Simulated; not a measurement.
A stack in vacuum: 4 layers of WSSe, started at antiparallel, shifted by (1/3,2/3) (WSSe trigonal-prismatic (1H); facing S atop Se, which symmetry holds and which is mostly a maximum against sliding).

Level of theory: PBE+D3(BJ) (plane waves to 420 eV, PAW). No spin–orbit coupling; with elements this heavy it can move edges by tenths of an eV. Its k-point mesh 12×12×1, Fermi–Dirac width 0.01 eV. A dipole correction is on.

### Question
Predict its spacing and gap.

### Answer
* **gap between facing atomic planes**: 3.55, 3.53, 3.54 Å
* **step of the vacuum level across the stack (top less bottom)**: -2.45 eV
* **PBE gap over the mesh and listed points off it**: 0.05 eV, indirect (lowest direct gap 0.09 eV)
* **valence and conduction edges under the vacuum level of the lower face**: 5.77 and 5.72 eV
